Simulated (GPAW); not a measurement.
# Short convergence ladders for PbTe (I4mm, 2 atoms in the cell)

```
PbTe
1.0
    0.00000     3.22031     3.22031
    3.22031     0.00000     3.22031
    3.22031     3.22031     0.00000
Te Pb
1 1
Direct
  0.50776   0.50776   0.49224
  0.00000   0.00000   0.00000
```

Base method: PBE, GPAW PAW datasets PBE (gpaw-data 1.0.1) (plane waves; GPAW 25.7.0).

Base settings: mode = pw; ecut = 600 eV; xc = PBE; kpts = 3 3 3; mesh shift (steps) = 0 0 0; occupations.name = fermi-dirac; occupations.width = 0.05 eV; nbands = -8; convergence.density = 1e-05 e/electron; convergence.energy = 1e-05 eV/electron.

**The width of Fermi-Dirac smearing**

The mesh stays at the base's, so the ladder's end is converged at best in this setting alone.

Only quantities that move along the ladder and can be compared are tabulated.

| occupations.width | free energy less the last step's (meV/atom) | pressure (GPa) | largest difference of a force vector from the last step's (eV/Å) |
|---|---|---|---|
| 1 eV | -665.07 | 5.09 | 0.096 |
| 0.5 eV | -84.81 | 2.51 | 0.033 |
| 0.2 eV | -1.45 | 2.29 | 0.003 |
| 0.1 eV | -0.01 | 2.29 | 0.000 |
| 0.02 eV | 0.00 | 2.29 | 0.000 |

Widest occupations.width that holds the free energy within 0.5 meV/atom of the last step, with all finer ones: 0.1 eV; the step before is off by 1.5 meV/atom.

Widest occupations.width that holds the forces within 0.005 eV/Å of the last step, with all finer ones: 0.2 eV; the step before is off by 0.033 eV/Å.

Widest occupations.width that holds the pressure within 0.5 GPa of the last step, with all finer ones: 0.5 eV; the step before is off by 2.8 GPa.

**The setting conv density**

Moved along: convergence.energy, convergence.eigenstates.

The mesh stays at the base's, so the ladder's end is converged at best in this setting alone.

Only quantities that move along the ladder and can be compared are tabulated.

```tsv
convergence.density	largest difference of a force vector from the last step's (eV/Å)
0.01 e/electron	0.115
0.001 e/electron	0.052
0.0001 e/electron	0.005
1e-05 e/electron	0.000
1e-06 e/electron	0.000
1e-07 e/electron	0.000
```

Coarsest convergence.density that holds the forces within 0.02 eV/Å of the last step, with all finer ones: 0.0001 e/electron; the step before is off by 0.052 eV/Å.

On the base run: the starting cell has typed, rounded lattice constants, without a prior relaxation at this level. Its lattice was rescaled by up to half a per cent. One atom was moved a little off its site on purpose.
